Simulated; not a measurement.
Structure of amorphous alumina (Al₂₄O₃₆) (periodic cell):

```
Al2O3
1.0
    9.46085    -0.01973    -0.00389
   -0.01973     8.67597     0.07492
   -0.00389     0.07492     8.60970
Al O
24 36
Direct
  0.97881   0.77964   0.96230
  0.29479   0.59542   0.44261
  0.66058   0.76967   0.81772
  0.28757   0.27917   0.98040
  0.35285   0.96534   0.40634
  0.41783   0.05262   0.71689
  0.33849   0.38513   0.66394
  0.81691   0.77622   0.45707
  0.57136   0.58664   0.58890
  0.96843   0.23076   0.08377
  0.56229   0.74821   0.23622
  0.08002   0.54658   0.79699
  0.60774   0.21543   0.53781
  0.13893   0.82084   0.60594
  0.72679   0.41428   0.30723
  0.16764   0.28230   0.34562
  0.06619   0.93128   0.30418
  0.75056   0.06221   0.86061
  0.91816   0.26064   0.68679
  0.54573   0.54087   0.00139
  0.98597   0.56538   0.19018
  0.49016   0.97490   0.02426
  0.00345   0.48779   0.49874
  0.74239   0.05142   0.23249
  0.62415   0.56862   0.81669
  0.14848   0.27172   0.12038
  0.69513   0.74808   0.60713
  0.41337   0.41118   0.03125
  0.66265   0.08086   0.04695
  0.88225   0.38121   0.18406
  0.20058   0.07739   0.33883
  0.93158   0.06458   0.20471
  0.01922   0.78288   0.16529
  0.64835   0.42272   0.50327
  0.20133   0.37478   0.80991
  0.68806   0.20809   0.34102
  0.47358   0.25400   0.70224
  0.22793   0.79698   0.40086
  0.47634   0.65939   0.39588
  0.99483   0.57034   0.98225
  0.53468   0.75885   0.01958
  0.13598   0.60282   0.59070
  0.56898   0.95550   0.81039
  0.01808   0.27852   0.50024
  0.72088   0.85633   0.29859
  0.49607   0.04689   0.51357
  0.75584   0.15600   0.66781
  0.26856   0.96416   0.63415
  0.92797   0.46378   0.69679
  0.97702   0.87875   0.49072
  0.45147   0.93116   0.22517
  0.87030   0.58892   0.38300
  0.64432   0.55147   0.17902
  0.35348   0.08912   0.93201
  0.30627   0.36954   0.46043
  0.12405   0.50099   0.31715
  0.09299   0.76951   0.80444
  0.92083   0.17987   0.88874
  0.81916   0.86261   0.89019
  0.39159   0.57807   0.64847
```

Methods: PBE, scalar-relativistic without spin-orbit coupling; r2SCAN, scalar-relativistic without spin-orbit coupling; HSE06, scalar-relativistic without spin-orbit coupling; PBE0, scalar-relativistic without spin-orbit coupling. Neutral PBE cell, which sets geometry, pressure and energy: sampling: a 2×2×2 Γ-centred mesh; Fermi-Dirac width 0.02 eV; no spin polarisation. Exact exchange is cut at the faces of this 9 Å cell, which leaves hybrid gaps a finite-size error.

A CHGNet melt-quench gave the starting glass, which DFT then relaxed. O atoms were pushed apart during the dynamics, to hinder bonds among them. The hot cell started wider than the set density and was brought back towards it in steps. It is the lowest in DFT energy of 2 quenches. It is a model cell: composition and starting density were chosen by hand, and all elements were melted together. No dispersion term was used. A short ab initio anneal came between quench and relaxation. Cooling ran many orders faster than in experiment, which tends to leave more defects and strain. A cell of this size samples the disorder only roughly. Volume and shape were free in the relaxation.

Problem. Give the pressure, the energy against reference phases and the spacing of the highest filled and lowest empty levels.

Solution. 
* **Pressure on a 2×2×2 Γ-centred mesh**: 0.01 GPa
* **Largest force and stress component on that mesh (the relaxation ran on the zone centre alone)**: 0.04 eV/Å and 0.0 GPa
* **Energy relative to corundum (lowest mix at this level among the phases computed, not always the ambient ones)**: 0.145 eV/atom
* **Level gap on a 2×2×2 Γ-centred mesh (PBE)**: 3.62 eV
* **Level gap at the zone centre (PBE)**: 3.62 eV
* **Level gap at the zone centre (r2SCAN)**: 4.21 eV
* **Level gap at the zone centre (HSE06)**: 5.30 eV
* **Level gap at the zone centre (PBE0)**: 6.05 eV
* **Distance between the nearest levels spread over more than a fifth of the atoms or a third of the atoms of their main element (six at least) (PBE, zone centre)**: 3.99 eV

Problem. At PBE and the zone centre, how localised are the states just below and above the Fermi level (participation number: the atoms over which a state spreads)?

Solution. The highest filled state is spread over 6.3 atoms' worth, largest on O46, with weights by element (charge in smoothed Voronoi cells) O 0.95, Al 0.05. The lowest empty state is spread over 50.4 atoms' worth, largest on Al19, with weights by element (charge in smoothed Voronoi cells) O 0.61, Al 0.39.

At PBE the levels at the filled edge of the gap are localised (band-tail or defect states), and the nearest spread-out levels lie 4.0 eV apart at the zone centre.

Bonds are counted up to Al-Al 2.66 Å, Al-O 2.28 Å, O-O 1.58 Å. Two cations that share two anions don't count as bonded, nor two that share one unless they lie closer than Al-Al 2.59 Å.

Added carriers, by PBE, scalar-relativistic without spin-orbit coupling on the zone centre alone. Charged cells keep the cell fixed and stand in a uniform background, with no image correction, at a width of 0.01 eV; where the count is odd the moment is locked at 1 μB, unless the neutral cell bore moments. Each starts from the undistorted neutral geometry alone. PBE's self-interaction favours spread-out carriers, so it can miss traps that a hybrid finds.

Problem. What happens at PBE when the cell takes an extra electron and the atoms relax?

Solution. Relaxation lowers the charged cell by 0.03 eV. The largest moves are Al19 0.06 Å, O44 0.04 Å, Al1 0.04 Å, O49 0.03 Å. The level that holds the added charge spreads over 45.6 atoms' worth, most on Al19 (weight 0.06): a carrier spread over the cell. No bond crosses its cut-off with a change of over 0.15 Å (metal-metal contacts aside). Made neutral again at that geometry, the cell lies +0.04 eV from the neutral start.

Problem. What happens at PBE when the cell takes a hole and the atoms relax?

Solution. Relaxation lowers the charged cell by 0.19 eV. The largest moves are O48 0.34 Å, O38 0.25 Å, Al5 0.19 Å, Al17 0.16 Å. The level that was emptied spreads over 5.6 atoms' worth, most on O48 (weight 0.38): a localised (trapped) carrier, which neighbours of that atom can share. Bonds broken: Al5-O48, Al17-O38. Made neutral again at that geometry, the cell lies +0.40 eV from the neutral start.
